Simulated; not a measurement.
## Monolayer 1H MoTe2 under +6 % biaxial strain

These are PBE (plane waves to 420 eV, PAW) values and carry that method's errors.

Slab: 3 atoms; k 12x12x1, smearing 0.025 eV, dipole-corrected; all atoms relaxed; held to the start's symmetry, so lower structures may exist; no spin, no spin-orbit, no U.

```
Property                                                                         Result
-----------------------------------------------  --------------------------------------
gap of the slab on its k-mesh                                                   0.56 eV
highest filled level below the top vacuum level                                 5.03 eV
energy released by relaxation                                                  0.062 eV
cost                                             about 90 core-seconds (a rough figure)
```
